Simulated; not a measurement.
Electronic density of states of amorphous silicon (Si64), density 2.22 g/cm³, on a 2×2×2 Γ-centred mesh with a Gaussian width of 0.1 eV; energies count from the Fermi level, whose place inside the gap is arbitrary. Cell and mesh are small, so fine structure isn't converged. Computed with PBE, scalar-relativistic without spin-orbit coupling (plane waves to 420 eV, PAW). Sampling: a 2×2×2 Γ-centred mesh; Fermi-Dirac width 0.05 eV; no spin polarisation. So small a spacing is near the smearing width and the bands' dispersion over the mesh, so it is a value of this cell and mesh.

The cell was made by melting and quenching with the CHGNet potential and then relaxed with DFT. The hot cell started wider than the set density and was brought back towards it in steps. It is the lowest in DFT energy of 2 quenches. It is a model cell: composition and starting density were chosen by hand, and all elements were melted together. No dispersion term was used. A short ab initio anneal came between quench and relaxation. Its density started from a set value of 2.21 and ended at 2.22 g/cm³. The quench (nominally 120 K/ps over its main leg) was far faster than any real one, so the model tends to hold more defects than a real film. Values belong to this one cell and scatter from quench to quench. The volume was free in the relaxation, at fixed shape. Stress components on the final sampling reach 1.2 GPa. On a 2×2×2 Γ-centred mesh force components of up to 0.16 eV/Å stay, since the relaxation ran on one k-point at (1/4, 1/4, 1/4).

(E - EF (eV), states/(eV atom)): (-12.00, 0.07); (-11.90, 0.10); (-11.80, 0.10); (-11.70, 0.11); (-11.60, 0.14); (-11.50, 0.16); (-11.40, 0.14); (-11.30, 0.10); (-11.20, 0.16); (-11.10, 0.28); (-11.00, 0.28); (-10.90, 0.22); (-10.80, 0.20); (-10.70, 0.25); (-10.60, 0.27); (-10.50, 0.18); (-10.40, 0.18); (-10.30, 0.19); (-10.20, 0.24); (-10.10, 0.27); (-10.00, 0.28); (-9.90, 0.26); (-9.80, 0.26); (-9.70, 0.32); (-9.60, 0.34); (-9.50, 0.31); (-9.40, 0.27); (-9.30, 0.25); (-9.20, 0.29); (-9.10, 0.28); (-9.00, 0.28); (-8.90, 0.30); (-8.80, 0.26); (-8.70, 0.27); (-8.60, 0.29); (-8.50, 0.32); (-8.40, 0.26); (-8.30, 0.25); (-8.20, 0.26); (-8.10, 0.26); (-8.00, 0.29); (-7.90, 0.25); (-7.80, 0.22); (-7.70, 0.24); (-7.60, 0.28); (-7.50, 0.32); (-7.40, 0.30); (-7.30, 0.27); (-7.20, 0.27); (-7.10, 0.26); (-7.00, 0.27); (-6.90, 0.29); (-6.80, 0.24); (-6.70, 0.24); (-6.60, 0.28); (-6.50, 0.30); (-6.40, 0.25); (-6.30, 0.21); (-6.20, 0.27); (-6.10, 0.24); (-6.00, 0.18); (-5.90, 0.23); (-5.80, 0.29); (-5.70, 0.27); (-5.60, 0.27); (-5.50, 0.31); (-5.40, 0.32); (-5.30, 0.30); (-5.20, 0.28); (-5.10, 0.32); (-5.00, 0.35); (-4.90, 0.33); (-4.80, 0.26); (-4.70, 0.29); (-4.60, 0.32); (-4.50, 0.32); (-4.40, 0.34); (-4.30, 0.34); (-4.20, 0.39); (-4.10, 0.43); (-4.00, 0.40); (-3.90, 0.39); (-3.80, 0.45); (-3.70, 0.50); (-3.60, 0.48); (-3.50, 0.41); (-3.40, 0.45); (-3.30, 0.50); (-3.20, 0.54); (-3.10, 0.57); (-3.00, 0.55); (-2.90, 0.49); (-2.80, 0.48); (-2.70, 0.53); (-2.60, 0.57); (-2.50, 0.53); (-2.40, 0.56); (-2.30, 0.60); (-2.20, 0.63); (-2.10, 0.63); (-2.00, 0.60); (-1.90, 0.58); (-1.80, 0.56); (-1.70, 0.54); (-1.60, 0.55); (-1.50, 0.56); (-1.40, 0.58); (-1.30, 0.62); (-1.20, 0.59); (-1.10, 0.53); (-1.00, 0.46); (-0.90, 0.43); (-0.80, 0.42); (-0.70, 0.44); (-0.60, 0.38); (-0.50, 0.20); (-0.40, 0.12); (-0.30, 0.19); (-0.20, 0.20); (-0.10, 0.14); (0.00, 0.07); (0.10, 0.11); (0.20, 0.18); (0.30, 0.18); (0.40, 0.15); (0.50, 0.12); (0.60, 0.16); (0.70, 0.28); (0.80, 0.33); (0.90, 0.36); (1.00, 0.43); (1.10, 0.40); (1.20, 0.40); (1.30, 0.45); (1.40, 0.50); (1.50, 0.52); (1.60, 0.52); (1.70, 0.56)

The gap on this mesh is 0.11 eV; the broadening fills part of it in the curve.
